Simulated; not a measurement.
## SnTe: biaxial strain −4.05 %, plane normal [110], relaxed out of plane

The parent structure is SnTe in the rock salt structure (space group Fm-3m, No. 225; a = 6.409 Å). Axes: x, y, z lie along the cube axes.

The change: biaxial strain −4.05 %, plane normal [110], relaxed out of plane (Cartesian); in-plane vectors clamped, the third vector and the atoms free.

Computed with PBE, spin-orbit coupling left out. Settings: 13×13×13 k-points, 0.05 eV Fermi–Dirac smearing.

| quantity | base | changed | shift |
|---|---|---|---|
| volume per atom | 32.91 Å³ | 31.10 Å³ | -1.805 Å³ |
| space group | Fm-3m (No. 225) | Immm (No. 71) | – |
| shortest interatomic distance | 3.205 Å | 3.075 Å | -0.130 Å |
| energy relative to the base (free energy F) | 0 meV/atom | +32 meV/atom | +32 meV/atom |
| pressure (mean of the normal stresses, compression positive) | 0.0 GPa | 2.7 GPa | +2.7 GPa |
| band gap | 0.05 eV | zero | – |
| out-of-plane strain (rough) | – | +2.66 % | – |

Without a gap, meshes like the base's 13×13×13 leave anisotropic stresses uncertain by several tenths of a GPa, and small strain energies with them. With Te present, leaving out spin-orbit coupling can change the band edges. Whether these cells are dynamically stable was not tested. The final runs are not spin-polarised. A zero or small gap of SnTe can be the functional's error rather than a property of the material.
